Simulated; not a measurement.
The starting structures come from a database of crystals and need not be the phases stable at ambient conditions.

**Exchange in NaNiO₂ (C2/m, 8 atoms a cell, 9.7 Å³ an atom, 3 GPa at this level, collinear order in a doubled cell, at the wavevector that the first run's couplings favour, U_eff Ni 6.2 eV)**

All values below come from PBEsol+U (plane waves, PAW).

Cell vectors (Å): (0.000, -2.825, 0.000); (-5.325, 0.000, 0.000); (1.959, 0.000, -5.170).

Couplings at constrained moments on a 8×6×6 mesh, U_eff Ni 6.20 eV. Fermi-Dirac width 0.05 eV. Tables hold the largest couplings alone.

J is given for unit vectors with both (i,j) and (j,i) in the sum; positive is ferromagnetic.

Imposed reference state: antiferromagnetic (compensated), moments Ni2 1.04, Ni6 -1.04 μB.

| site | partner | distance (Å) | neighbours | J (meV) |
|---|---|---|---|---|
| Ni2 | Ni2 | 2.83 | 2 | 1.65 |
| Ni6 | Ni6 | 2.83 | 2 | 1.65 |
| Ni2 | Ni6 | 3.01 | 4 | -0.34 |
| Ni2 | Ni2 | 5.33 | 2 | -0.07 |
| Ni6 | Ni6 | 5.33 | 2 | -0.07 |
| Ni2 | Ni2 | 5.65 | 2 | -0.10 |
| Ni6 | Ni6 | 5.65 | 2 | -0.10 |
| Ni2 | Ni2 | 6.03 | 4 | 0.41 |
| Ni6 | Ni6 | 6.03 | 4 | 0.41 |
| Ni2 | Ni2 | 6.21 | 4 | 0.11 |
| Ni6 | Ni6 | 6.21 | 4 | 0.11 |

Q: What follows for the magnetic order?

A: The imposed order is stable against small rotations, though it was not shown to be the lowest; its couplings give 34 K (Tyablikov) and 50 K (mean field) for classical moments.
